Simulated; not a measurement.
Cell and atoms of liquid or glassy (it is in mid-quench) Pt38P10: The frame is taken from the quench, at a set temperature of 1015 K (mean kinetic temperature of the ramp that ends there 1090 K), run with the CHGNet potential and a short-range wall. The volume is set by the preparation, not predicted. It is a model cell: composition and starting density were chosen by hand, and all elements were melted together. Levels lie close to the Fermi energy in this frame, and no moments were tried. The stretch lasted under a few ps.

```
Pt19P5
1.0
    9.07897     0.00000     0.00000
    0.00000     9.07897     0.00000
    0.00000     0.00000     9.07897
Pt P
38 10
Direct
  0.82948   0.62083   0.04867
  0.19455   0.45262   0.45878
  0.86375   0.75904   0.78333
  0.05719   0.74444   0.48829
  0.10768   0.40744   0.05796
  0.29880   0.78536   0.67937
  0.20117   0.51072   0.78477
  0.39258   0.66876   0.94622
  0.00509   0.22433   0.44813
  0.86334   0.98952   0.00083
  0.39593   0.45606   0.13813
  0.14751   0.02029   0.64780
  0.43943   0.55602   0.53730
  0.61660   0.83969   0.67597
  0.64882   0.54313   0.26071
  0.83655   0.95581   0.53276
  0.27798   0.20812   0.29733
  0.38573   0.70198   0.27597
  0.62200   0.11354   0.87486
  0.01179   0.26435   0.82500
  0.57977   0.96553   0.40147
  0.52440   0.29778   0.42912
  0.61112   0.85221   0.06743
  0.79100   0.30325   0.05351
  0.15699   0.90028   0.93138
  0.07016   0.96238   0.24011
  0.26384   0.17450   0.97307
  0.44103   0.06795   0.64672
  0.79161   0.11492   0.26966
  0.33714   0.95615   0.14700
  0.79890   0.62172   0.54369
  0.76245   0.30328   0.63407
  0.52782   0.16301   0.14100
  0.92722   0.47862   0.33250
  0.67141   0.54843   0.80849
  0.44633   0.34928   0.71482
  0.11518   0.66378   0.19029
  0.85146   0.80100   0.27576
  0.75362   0.32130   0.37190
  0.56445   0.35393   0.96304
  0.25239   0.23828   0.56293
  0.05753   0.15548   0.08500
  0.44191   0.90613   0.88144
  0.24045   0.90139   0.41448
  0.62782   0.73136   0.41612
  0.92249   0.49235   0.76203
  0.82704   0.06521   0.76251
  0.06654   0.65841   0.94627
```

These are PBE, scalar-relativistic without spin-orbit coupling (plane waves to 420 eV, PAW) values and carry that method's errors. Sampling: one k-point at (1/4, 1/4, 1/4); Fermi-Dirac width 0.1 eV; no spin polarisation. One k-point is coarse where levels lie close to the Fermi energy, as here: forces can move by some tenths of an eV/Å on a denser mesh.

Problem. What static pressure (without the ions' kinetic part) does the frame have on this sampling and cutoff?

Solution. 11.26 GPa

Problem. Predict the force on each atom.

Solution. 
| atom | Fx | Fy | Fz |
|---|---|---|---|
| Pt1 | 0.32 | -0.29 | -0.65 |
| Pt2 | -0.93 | 0.94 | -0.65 |
| Pt3 | 3.12 | 1.86 | 1.87 |
| Pt4 | 1.31 | -0.32 | 0.27 |
| Pt5 | -0.62 | 0.28 | 1.39 |
| Pt6 | 0.84 | -1.79 | -0.25 |
| Pt7 | -0.34 | 0.47 | -0.60 |
| Pt8 | 0.26 | -0.11 | -0.29 |
| Pt9 | 0.26 | -1.33 | 1.04 |
| Pt10 | 1.11 | -0.63 | -0.19 |
| Pt11 | 0.49 | -1.86 | -0.78 |
| Pt12 | -1.65 | 1.55 | -0.72 |
| Pt13 | 1.65 | 3.40 | -0.30 |
| Pt14 | -2.20 | -1.10 | 0.65 |
| Pt15 | -1.19 | -0.82 | -0.70 |
| Pt16 | 2.31 | 1.55 | 1.00 |
| Pt17 | -1.22 | 0.53 | 0.76 |
| Pt18 | 0.83 | 0.90 | 1.36 |
| Pt19 | -1.32 | 0.47 | -0.60 |
| Pt20 | -1.04 | -1.31 | -1.75 |
| Pt21 | -1.91 | 0.95 | -1.33 |
| Pt22 | -0.32 | -0.78 | -0.26 |
| Pt23 | -0.05 | -0.70 | 0.29 |
| Pt24 | 0.83 | 1.37 | -0.16 |
| Pt25 | -1.33 | -1.29 | -1.20 |
| Pt26 | -0.21 | 1.38 | 0.72 |
| Pt27 | 2.31 | 0.80 | -2.19 |
| Pt28 | -0.79 | -0.06 | -0.26 |
| Pt29 | 0.68 | -2.53 | -0.28 |
| Pt30 | 1.65 | -1.36 | 1.13 |
| Pt31 | 0.56 | -1.53 | 0.46 |
| Pt32 | 0.49 | -0.38 | 0.02 |
| Pt33 | 0.22 | 1.02 | 0.84 |
| Pt34 | 1.82 | 1.00 | -1.63 |
| Pt35 | -2.06 | -1.48 | 0.98 |
| Pt36 | 0.12 | -0.85 | 2.78 |
| Pt37 | 0.11 | 0.39 | 0.54 |
| Pt38 | -2.30 | -0.91 | 0.03 |
| P39 | 0.28 | 0.99 | 1.21 |
| P40 | -1.19 | 1.53 | -0.38 |
| P41 | 0.25 | -0.59 | 0.17 |
| P42 | -1.52 | 0.61 | 0.41 |
| P43 | -0.21 | 0.06 | -0.65 |
| P44 | 1.16 | -0.87 | 0.99 |
| P45 | -2.19 | -0.01 | 0.10 |
| P46 | -0.65 | -0.04 | -0.88 |
| P47 | 2.08 | 0.21 | -1.93 |
| P48 | 0.18 | 0.66 | -0.36 |
(forces in eV/Å)
